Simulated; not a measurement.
**(Al,Ti)N: Al7TiN8**

A 32-atom cell of (Al,Ti)N started in the rock salt structure, site fractions Al 0.875, Ti 0.125, short-range order -0.05 in the first shell of the mixed sites (0 is random, a negative value favours unlike neighbours), space group Fmmm at the end, an ordered arrangement that its symmetry holds.

These are PBE (plane waves to 420 eV, PAW) values and carry that method's errors. Spin–orbit coupling is left out; the runs are not spin-polarised. Its k-point mesh 4×4×4, Fermi–Dirac width 0.05 eV.

* **volume per atom**: 8.65 Å³
* **Al–N bonds**: 2.045 Å on average, from 1.975 to 2.092 (84)
* **N–Ti bonds**: 2.118 Å on average, from 2.074 to 2.201 (12)
* **coordination**: six N around each Al and Ti, as in rock salt, with slightly unequal bonds

```
CELL_PARAMETERS angstrom
     -4.08460     4.10156     4.10156
      4.08460    -4.13216     4.13216
      4.08460     4.13216    -4.13216
ATOMIC_POSITIONS crystal
  Al 0.99757 0.24879 0.74879
  Al 0.99741 0.49833 0.49908
  Ti 0.02149 0.76074 0.26074
  Al 0.25000 0.00308 0.75834
  Al 0.99741 0.99908 0.99833
  Al 0.25000 0.25834 0.50308
  Al 0.25000 0.49166 0.24692
  Al 0.50259 0.75092 0.75167
  Al 0.25000 0.74692 0.99166
  Ti 0.47851 0.98926 0.48926
  Al 0.50259 0.25167 0.25092
  Al 0.75000 0.50083 0.74917
  Al 0.50243 0.50121 0.00121
  Al 0.75000 0.74917 0.50083
  Al 0.75000 0.00083 0.24917
  Al 0.75000 0.24917 0.00083
  N  0.49902 0.74609 0.24609
  N  0.50004 0.00002 0.00002
  N  0.49902 0.25293 0.75293
  N  0.74254 0.49363 0.24891
  N  0.50004 0.50002 0.50002
  N  0.74254 0.74891 0.99363
  N  0.75746 0.00109 0.75637
  N  0.99996 0.24998 0.24998
  N  0.75746 0.25637 0.50109
  N  0.00098 0.49707 0.99707
  N  0.99996 0.74998 0.74998
  N  0.25000 0.01209 0.23791
  N  0.00098 0.00391 0.50391
  N  0.25000 0.25179 0.99821
  N  0.25000 0.49821 0.75179
  N  0.25000 0.73791 0.51209
```
